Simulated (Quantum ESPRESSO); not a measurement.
## Input and output of a self-consistent single point for TaSiAs (P4/nmm, 6 atoms in the cell) (Quantum ESPRESSO)

Level of theory: PBEsol, GBRV 1.5 ultrasoft (PBESOL) pseudopotentials (plane waves; Quantum ESPRESSO).

Input as run:

```fortran
&control
   calculation = 'scf'
   prefix = 'run'
   outdir = './work'
   pseudo_dir = './'
   verbosity = 'high'
   tprnfor = .true.
   tstress = .true.
/
&system
   ibrav = 0
   nat = 6
   ntyp = 3
   ecutwfc = 40
   ecutrho = 320
   occupations = 'smearing'
   smearing = 'cold'
   degauss = 0.0147
/
&electrons
   conv_thr = 1e-10
   mixing_beta = 0.5
/
ATOMIC_SPECIES
Si    28.0850  si_pbesol_v1.uspp.F.UPF
As    74.9216  as_pbesol_v1.uspp.F.UPF
Ta   180.9479  ta_pbesol_v1.uspp.F.UPF
ATOMIC_POSITIONS crystal
Si    0.0000000000    0.0000000000    0.0000000000
Si    0.5000000000    0.5000000000    0.0000000000
As    0.5000000000    0.0000000000    0.6090000000
As    0.0000000000    0.5000000000    0.3910000000
Ta    0.5000000000    0.0000000000    0.2560000000
Ta    0.0000000000    0.5000000000    0.7440000000
K_POINTS automatic
6 6 3  0 0 0
CELL_PARAMETERS angstrom
   3.4990000000     0.0000000000     0.0000000000
   0.0000000000     3.4990000000     0.0000000000
   0.0000000000     0.0000000000     7.8570000000
```

The program printed (abridged):

```
     Message from routine setup:
     using ibrav=0 with symmetry is DISCOURAGED, use correct ibrav instead
     G-vector sticks info
     --------------------
     sticks:   dense  smooth     PW     G-vecs:    dense   smooth      PW
     Sum        1109     553    177                62809    22211    3801

     bravais-lattice index     =            0
     lattice parameter (alat)  =       6.6122  a.u.
     unit-cell volume          =     649.1443 (a.u.)^3
     number of atoms/cell      =            6
     number of atomic types    =            3
     number of electrons       =        44.00
     number of Kohn-Sham states=           26
     kinetic-energy cutoff     =      40.0000  Ry
     charge density cutoff     =     320.0000  Ry
     scf convergence threshold =      1.0E-10
     mixing beta               =       0.5000
     number of iterations used =            8  plain     mixing
     Exchange-correlation= SLA  PW   PSX  PSC
                           (   1   4  10   8   0   0   0)

     crystal axes: (cart. coord. in units of alat)
               a(1) = (   1.000000   0.000000   0.000000 )
               a(2) = (   0.000000   1.000000   0.000000 )
               a(3) = (   0.000000   0.000000   2.245499 )

     reciprocal axes: (cart. coord. in units 2 pi/alat)
               b(1) = (  1.000000  0.000000  0.000000 )
               b(2) = (  0.000000  1.000000  0.000000 )
               b(3) = (  0.000000  0.000000  0.445335 )

     ./si_pbesol_v1.uspp.F.UPF
     Pseudo is Ultrasoft + core correction, Zval =  4.0
     Using radial grid of  899 points,  6 beta functions with:
     Q(r) pseudized with  8 coefficients,  rinner =    0.900   0.900   0.900
                                                       0.900   0.900

     ./as_pbesol_v1.uspp.F.UPF
     Pseudo is Ultrasoft + core correction, Zval =  5.0
     Using radial grid of  875 points,  6 beta functions with:
   [... lines left out ...]

   Crystallographic axes

     site n.     atom                  positions (cryst. coord.)
         1        Si     tau(   1) = (  0.0000000  0.0000000  0.0000000  )
         2        Si     tau(   2) = (  0.5000000  0.5000000  0.0000000  )
         3        As     tau(   3) = (  0.5000000  0.0000000  0.6090000  )
         4        As     tau(   4) = (  0.0000000  0.5000000  0.3910000  )
         5        Ta     tau(   5) = (  0.5000000  0.0000000  0.2560000  )
         6        Ta     tau(   6) = (  0.0000000  0.5000000  0.7440000  )

     number of k points=    20  Marzari-Vanderbilt smearing, width (Ry)=  0.0147
                       cart. coord. in units 2pi/alat
        k(    1) = (   0.0000000   0.0000000   0.0000000), wk =   0.0185185
        k(    2) = (   0.0000000   0.0000000   0.1484451), wk =   0.0370370
        k(    3) = (   0.0000000   0.1666667   0.0000000), wk =   0.0740741
   [... 17 lines left out ...]

     Dense  grid:    62809 G-vectors     FFT dimensions: (  40,  40,  90)

     Smooth grid:    22211 G-vectors     FFT dimensions: (  30,  30,  60)

     Initial potential from superposition of free atoms

     starting charge      43.9962, renormalised to      44.0000

     negative rho (up, down):  1.894E-01 0.000E+00
     Self-consistent Calculation

     iteration #  1     ecut=    40.00 Ry     beta= 0.50
     Davidson diagonalization with overlap

---- Real-time Memory Report at c_bands before calling an iterative solver
           410 MiB given to the printing process from OS
            74 MiB allocation reported by mallinfo(arena+hblkhd)
------------------
     ethr =  1.00E-02,  avg # of iterations =  2.4

     Threshold (ethr) on eigenvalues was too large:
     Diagonalizing with lowered threshold

     Davidson diagonalization with overlap

---- Real-time Memory Report at c_bands before calling an iterative solver
           444 MiB given to the printing process from OS
           101 MiB allocation reported by mallinfo(arena+hblkhd)
------------------
     ethr =  3.42E-04,  avg # of iterations =  2.5

     negative rho (up, down):  1.938E-01 0.000E+00

     total energy              =    -382.78345617 Ry
     estimated scf accuracy    <       0.17711576 Ry

     iteration #  2     ecut=    40.00 Ry     beta= 0.50
     Davidson diagonalization with overlap

   [... lines left out ...]
     estimated scf accuracy    <       0.01163487 Ry

   [... 9 blocks of this kind left out ...]

     iteration # 13     ecut=    40.00 Ry     beta= 0.50
     Davidson diagonalization with overlap

---- Real-time Memory Report at c_bands before calling an iterative solver
           456 MiB given to the printing process from OS
           109 MiB allocation reported by mallinfo(arena+hblkhd)
------------------
     ethr =  2.11E-12,  avg # of iterations =  2.7

     negative rho (up, down):  1.990E-01 0.000E+00

     total energy              =    -382.84609911 Ry
     estimated scf accuracy    <          1.4E-10 Ry

     iteration # 14     ecut=    40.00 Ry     beta= 0.50
     Davidson diagonalization with overlap

---- Real-time Memory Report at c_bands before calling an iterative solver
           456 MiB given to the printing process from OS
           109 MiB allocation reported by mallinfo(arena+hblkhd)
------------------
     ethr =  3.14E-13,  avg # of iterations =  2.4

     negative rho (up, down):  1.990E-01 0.000E+00
     End of self-consistent calculation

          k = 0.0000 0.0000 0.0000 (  2789 PWs)   bands (ev):

   -54.1045 -54.1043 -20.6147 -20.5979 -20.5979 -20.5950 -20.5950 -20.5907
    -0.1775   1.9775   2.7715   8.7474   9.0515  10.2821  10.4938  10.4938
    11.2644  11.8042  11.8042  13.0863  13.6729  13.6729  14.4502  15.1953
    15.3543  15.4418

     occupation numbers
     1.0000   1.0000   1.0000   1.0000   1.0000   1.0000   1.0000   1.0000
     1.0000   1.0000   1.0000   1.0000   1.0000   1.0000   1.0000   1.0000
     1.0000   1.0000   1.0000   1.0000   1.0204   1.0204   0.0025   0.0000
     0.0000   0.0000

          k = 0.0000 0.0000 0.1484 (  2778 PWs)   bands (ev):

   -54.1045 -54.1044 -20.6087 -20.5969 -20.5969 -20.5965 -20.5958 -20.5958
     0.0136   1.2658   3.4733   7.6280  10.3632  10.5421  10.6612  10.6612
    11.1130  11.3945  11.3945  13.1181  13.8122  14.2484  14.2484  15.2491
    15.3822  15.7344

     occupation numbers
     1.0000   1.0000   1.0000   1.0000   1.0000   1.0000   1.0000   1.0000
     1.0000   1.0000   1.0000   1.0000   1.0000   1.0000   1.0000   1.0000
     1.0000   1.0000   1.0000   1.0000   1.0773   0.1062   0.1062   0.0000
     0.0000   0.0000

   [... 18 blocks of this kind left out ...]

     the Fermi energy is    14.1296 ev

!    total energy              =    -382.84609911 Ry
     estimated scf accuracy    <          3.9E-12 Ry
     smearing contrib. (-TS)   =       0.00012631 Ry
     internal energy E=F+TS    =    -382.84622542 Ry

     The total energy is F=E-TS. E is the sum of the following terms:
     one-electron contribution =     -48.07121372 Ry
     hartree contribution      =      45.33613719 Ry
     xc contribution           =    -155.64367140 Ry
     ewald contribution        =    -224.46747749 Ry

     convergence has been achieved in  14 iterations

     negative rho (up, down):  1.990E-01 0.000E+00

     Forces acting on atoms (cartesian axes, Ry/au):

     atom    1 type  1   force =     0.00000000    0.00000000   -0.00000000
     atom    2 type  1   force =     0.00000000    0.00000000    0.00000000
     atom    3 type  2   force =     0.00000000    0.00000000    0.00392613
     atom    4 type  2   force =     0.00000000    0.00000000   -0.00392613
     atom    5 type  3   force =     0.00000000    0.00000000   -0.00855713
     atom    6 type  3   force =     0.00000000    0.00000000    0.00855713

     Total force =     0.013315     Total SCF correction =     0.000011

     negative rho (up, down):  1.990E-01 0.000E+00
          total   stress  (Ry/bohr**3)                   (kbar)     P=      -28.78
  -0.00019830   0.00000000   0.00000000          -29.17        0.00        0.00
   0.00000000  -0.00019830   0.00000000            0.00      -29.17        0.00
   0.00000000   0.00000000  -0.00019033            0.00        0.00      -28.00

   JOB DONE.
```

The run converged in 14 iterations.

The starting cell comes from a database of published, mostly measured structures (it also holds non-ambient and calculated ones), without a prior relaxation at this level. Spin polarisation is off.

Cost on one core of a shared machine: roughly 2 min.
